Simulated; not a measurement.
AlAs (F-43m), r2SCAN with spin-orbit coupling, rigid bands: N_v = 2.50e19 cm⁻³ at 300 K and a hole conductivity mass of 0.592 mₑ.

Q: For 1e17 holes per cm³ at 300 K, place the Fermi level, estimate the Seebeck coefficient of a parabolic band with constant τ, and give mobility and conductivity for τ = 10 fs.

A: The level lies k_BT ln(N_v/p) = 0.143 eV above the valence-band maximum. S ≈ +(k_B/e)[ln(N_v/p) + 5/2] = 691 μV/K, against 696 μV/K from the full bands (mean over directions). μ = eτ/m = 29.7 cm²/(V·s) and σ = peμ = 0.476 S/cm. τ is assumed, not computed.

Band transport and this doping are assumed; polarons and phonon drag are left out. Geometry: cell and atoms relaxed with PBEsol.
